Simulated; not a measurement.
The reference is Mg₂Si (space group Fm-3m, No. 225; a = 6.340 Å).

All numbers come from DFT with r2SCAN, PAW potentials and a 500 eV plane-wave cutoff, no spin-orbit coupling, earlier PAW set.

Base values:

The electron mass comes out as 0.56 mₑ along k, 0.19 mₑ across (at X) and the volume per atom is 21.23 Å³. The width of the top valence band is 2.74 eV.

Modification: cell and atoms relaxed at a pressure of 15 GPa.

Problem. Estimate the effect on the electron mass, volume per atom and width of the top valence band.

Solution. The electron mass becomes 0.57 mₑ along k, 0.18 mₑ across (at X) (base: 0.56 mₑ along k, 0.19 mₑ across (at X)); the volume per atom falls by 3.51 Å³ (21.23 Å³ → 17.72 Å³); the width of the top valence band goes up by 0.44 eV (2.74 eV → 3.18 eV).

The levels and masses belong to the bands next to the band gap. Load acts through the strain it causes; cell and atoms are relaxed under it. Masses are band curvatures over ±0.01 Å⁻¹ around the edge. Along k means along the line from Γ to the band edge. Whether these cells are dynamically stable was not tested. No other phases were tried under pressure.
